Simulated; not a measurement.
# Input and output of a self-consistent single point for a (001) slab of Rb2ZnF4 (cut from a parent of space group no. 139; 14 atoms in the cell) (unnamed code)

Method of the run: PBEsol, default PAW files made with PBE (plane waves; the unnamed code).

This input was run:

Unnamed-code input:
```yaml
# Rb2ZnF4
crystal:
  lattice:
    - [4.13517800, 0.00000000, 0.00000000]
    - [0.00000000, 4.13517800, 0.00000000]
    - [0.00000000, 0.00000000, 24.91680800]
  atoms:
    - { symbol: Rb, position: [0.00000000, 0.00000000, 0.28133700] }
    - { symbol: Rb, position: [0.50000000, 0.50000000, 0.71866300] }
    - { symbol: Zn, position: [0.00000000, 0.00000000, 0.63769400] }
    - { symbol: F, position: [0.00000000, 0.00000000, 0.71906500] }
    - { symbol: F, position: [0.50000000, 0.50000000, 0.28093500] }
    - { symbol: F, position: [0.00000000, 0.50000000, 0.63769400] }
    - { symbol: F, position: [0.50000000, 0.00000000, 0.63769400] }
    - { symbol: Rb, position: [0.50000000, 0.50000000, 0.55672500] }
    - { symbol: Rb, position: [0.00000000, 0.00000000, 0.44327500] }
    - { symbol: Zn, position: [0.50000000, 0.50000000, 0.36230600] }
    - { symbol: F, position: [0.50000000, 0.50000000, 0.44367700] }
    - { symbol: F, position: [0.00000000, 0.00000000, 0.55632300] }
    - { symbol: F, position: [0.50000000, 0.00000000, 0.36230600] }
    - { symbol: F, position: [0.00000000, 0.50000000, 0.36230600] }
basis:
  ecutwfc: 30.9 Ry
kpoints:
  mp_grid:
    grid: [5, 5, 1]
hamiltonian:
  xc: pbesol
  pseudopotentials:
    kind: paw
scf:
  occupations:
    method: fermi_dirac
    width: 0.0037 Ry
output:
  forces: true
  eigenvalues: true
  stress: true
```

Output, abridged:

```
WARN dft: RAYON_NUM_THREADS=1 ignored (pool sized by the plan → 1); use --threads N
Pseudopotentials: kind: paw
Pseudopotential: Rb, paw, valence charge 9
Pseudopotential: Zn, paw, valence charge 12
Pseudopotential: F, paw, valence charge 7
Crystal: 14 atoms, lattice volume = 426.070 Å³
Basis set: ecut = 420.4159175005146 eV, 8299 PW (Γ), exchange–correlation on 60×60×360 points (8 copies of the dense FFT grid, shifted against one another)
Bands: 72, of which v1, the nominal top of the filled ones, is band 58 counted from 1 (57 counted from 0)
Symmetry: 16 space group operations
Space group: P4/nmm (ITA 129), of the structure as read, at distance tolerance 7.5e-5 Å
k-points: 6 of 25
PAW frozen core: Rb, regenerated for the run's functional, and the local potential with it
PAW frozen core: Zn, regenerated for the run's functional, and the local potential with it
PAW frozen core: F, regenerated for the run's functional, and the local potential with it
Initial density: superposition of atomic densities (neutral atoms: chi_scale 0, normalization atom), corrected by the library's trained network
Initial wavefunctions: pseudopotential atomic-orbital guess
Eigensolver: davidson
Functional: x = pbesol(κ = 0.804, μ = 0.12345679012345678), c = pbesol(β = 0.046)
SCF iter   1: F=—  HF=-25847.087920 eV  |F-HF|=—  |Δ(HF+E_count)|=         —  Δρ=9.41e-3  dr2=2.41e-1  ethr=1.77e-3  ⟨swp⟩=7.5  Hψ=2007  notcnv=0  defer=3
all-band conjugate gradients solve this SCF's bands
preconditioner: auto → Resta (q_TF=auto, 2.196 Å⁻¹)
SCF iter   2: F=—  HF=-25847.024506 eV  |F-HF|=—  |Δ(HF+E_count)|=   6.34e-2  Δρ=2.63e-3  dr2=1.33e-2  ethr=2.07e-4  ⟨swp⟩=2.3  Hψ=862  notcnv=0  defer=45
SCF iter   3: F=—  HF=-25847.021495 eV  |F-HF|=—  |Δ(HF+E_count)|=   3.01e-3  Δρ=5.86e-4  dr2=1.18e-3  ethr=1.15e-5  ⟨swp⟩=2.0  Hψ=729  notcnv=0  defer=45
SCF iter   4: F=—  HF=-25847.021931 eV  |F-HF|=—  |Δ(HF+E_count)|=   4.35e-4  Δρ=3.55e-4  dr2=3.17e-4  ethr=1.02e-6  ⟨swp⟩=2.0  Hψ=695  notcnv=0  defer=45
SCF iter   5: F=—  HF=-25847.021833 eV  |F-HF|=—  |Δ(HF+E_count)|=   9.76e-5  Δρ=5.68e-5  dr2=7.92e-6  ethr=2.74e-7  ⟨swp⟩=2.3  Hψ=651  notcnv=0  defer=45
SCF iter   6: F=—  HF=-25847.022067 eV  |F-HF|=—  |Δ(HF+E_count)|=   2.34e-4  Δρ=2.02e-5  dr2=1.09e-6  ethr=6.83e-9  ⟨swp⟩=2.0  Hψ=780  notcnv=0  defer=45
SCF iter   7: F=—  HF=-25847.022067 eV  |F-HF|=—  |Δ(HF+E_count)|=   9.13e-8  Δρ=1.03e-5  dr2=2.74e-7  ethr=9.43e-10  ⟨swp⟩=2.0  Hψ=687  notcnv=0  defer=45
SCF iter   8: F=-25847.022067 eV  HF=-25847.022067 eV  |F-HF|=4.40e-9  |Δ(HF+E_count)|=   5.23e-8  Δρ=2.57e-6  dr2=1.75e-8  ethr=8.62e-11  ⟨swp⟩=14.3  Hψ=2228  notcnv=0
SCF 1 converged in 8 iterations: F = -25847.022067 eV  dr2 = 1.75e-8
SCF converged after 8 iterations
Free energy (F): -25847.022067 eV
Harris-Foulkes:  -25847.022067 eV  (|F-HF|=4.40e-9)
Internal energy: -25847.022067 eV  (E = F + TS)
E sigma→0 (E₀):  -25847.022067 eV
Fermi energy:    1.746917 eV
--- Per-component energies (eV) ---
  E_band       = -909.312118
  E_kinetic    = 2684.055204
  E_local      = -78986.137771  (includes V_loc(G=0)·N_el)
  E_nonlocal   = 2539.130662
  E_hartree    = 37907.567768
  E_xc         = -1417.445714
  E_vxc        = -1461.796586  (∫ρ·V_xc dr)
  E_paw        = -15424.481718  (= ΣΔE_a)
  E_vpaw       = -1499.704572  (= ΣTr[D̂ρ^β])
  E_aug_tail   = 0.015563  (compensation charges beyond the density's cutoff)
  E_ewald      = 26847.845006
  E_core_change = 2.428934  (= ΣΔE_core)
  E_smearing   = -0.000000  (= −TS)
  E_closure    = 0.000000  (closes the sum)
  Σ components = -25847.022067   (vs F -25847.022067, Δ=0.00e0)
--- Forces (eV/Å), atoms counted from 1 ---
  atom   1  Rb     0.00000000     0.00000000     0.11421618
  atom   2  Rb    -0.00000000     0.00000000    -0.11421618
  atom   3  Zn    -0.00000000     0.00000000     0.10490633
  atom   4  F     -0.00000000     0.00000000    -0.16599778
  atom   5  F      0.00000000     0.00000000     0.16599778
  atom   6  F     -0.00000000     0.00000000     0.00434075
  atom   7  F     -0.00000000     0.00000000     0.00434075
  atom   8  Rb    -0.00000000     0.00000000     0.09413921
  atom   9  Rb     0.00000000     0.00000000    -0.09413921
  atom  10  Zn     0.00000000     0.00000000    -0.10490633
  atom  11  F     -0.00000000     0.00000000    -0.06077916
  atom  12  F      0.00000000     0.00000000     0.06077916
  atom  13  F      0.00000000     0.00000000    -0.00434075
  atom  14  F      0.00000000     0.00000000    -0.00434075
  max |Σ_I F_I| component: 1.65e-17 eV/Å
--- Stress (GPa, compression-positive) ---
       -0.552981       0.000000      -0.000000
        0.000000      -0.552981      -0.000000
       -0.000000      -0.000000      -0.692762
  P = ⅓ Tr σ = -0.5996 GPa (-5.996 kbar)
  The stress holds the Pulay correction. Without it, at fixed plane waves, as pw.x and ABINIT print it: P = -0.8629 GPa
--- Band table (eV; the first three rows and the last of 6) ---
  k-point 0: bands = ["-24.2848", "-24.2842", "-24.0795", "-24.0081", "-21.3074", "-21.3004", "-20.8984", "-20.8984", "-20.4512", "-20.4282", "-20.1844", "-20.1844", "-8.5017", "-8.5014", "-8.4286", "-8.3012", "-8.3012", "-8.2942", "-8.2942", [...]
  k-point 1: bands = ["-24.2699", "-24.2695", "-24.0575", "-23.9991", "-21.2680", "-21.2613", "-20.9288", "-20.9286", "-20.4619", "-20.4438", "-20.1971", "-20.1970", "-8.5173", "-8.5071", "-8.4033", "-8.3410", "-8.3243", "-8.2667", "-8.2617", [...]
  k-point 2: bands = ["-24.2456", "-24.2455", "-24.0139", "-23.9912", "-21.1758", "-21.1712", "-21.0084", "-21.0069", "-20.4763", "-20.4697", "-20.2171", "-20.2170", "-8.5278", "-8.5137", "-8.4289", "-8.4240", "-8.3272", "-8.2987", "-8.2095", [...]
  k-point 5: bands = ["-24.2200", "-24.2200", "-23.9798", "-23.9727", "-21.0801", "-21.0788", "-21.0355", "-21.0355", "-20.4856", "-20.4840", "-20.2212", "-20.2211", "-8.6066", "-8.5970", "-8.5901", "-8.5726", "-8.5523", "-8.5295", "-8.4840", [...]
```

The run converged in 8 iterations.

The starting cell comes from a database of computed structures (which also holds hypothetical and non-ambient phases and stackings), without a prior relaxation at this level. The slab is cut from that crystal, and its faces are unrelaxed. Its lattice was rescaled by up to half a per cent. Spin polarisation is off, though cut faces can carry moments; a gap of a slab can lie between surface states. Another mesh or the band path of this cell gives a smaller gap, so this value is not converged in the mesh.
